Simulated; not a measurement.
A structure of Mg-slab on MoS2 (a run towards one local minimum of the spacing) (MoS2 trigonal-prismatic (1H); facing atoms over hollows or bridges; layers strained to one cell) off equilibrium:

```xyz
7
Lattice="3.1540 0.0000 0.0000 -1.5770 2.7314 0.0000 0.0000 0.0000 31.7000" Properties=species:S:1:pos:R:3 pbc="T T T"
S      1.5770     0.9105     9.0000
Mo     0.0000     1.8210    10.5600
S      1.5770     0.9105    12.1200
Mg     0.0000     1.8210    15.0200
Mg     1.5770     0.9105    17.5800
Mg     0.0000     1.8210    20.1400
Mg     1.5770     0.9105    22.7000
```

Calculation: PBE (plane waves to 420 eV, PAW). Spin–orbit coupling is left out; the runs are not spin-polarised. Its k-point mesh 15×15×1, Fermi–Dirac width 0.05 eV. A dipole correction is on.

Question: What forces act on the atoms (eV/Å, in the order given)?

Answer: 
```tsv
atom	Fx	Fy	Fz
S1	0.000	0.000	-0.287
Mo2	0.000	0.000	-0.271
S3	0.000	0.000	0.519
Mg4	0.000	0.000	-0.111
Mg5	0.000	0.000	0.037
Mg6	0.000	0.000	-0.035
Mg7	0.000	0.000	0.148
```
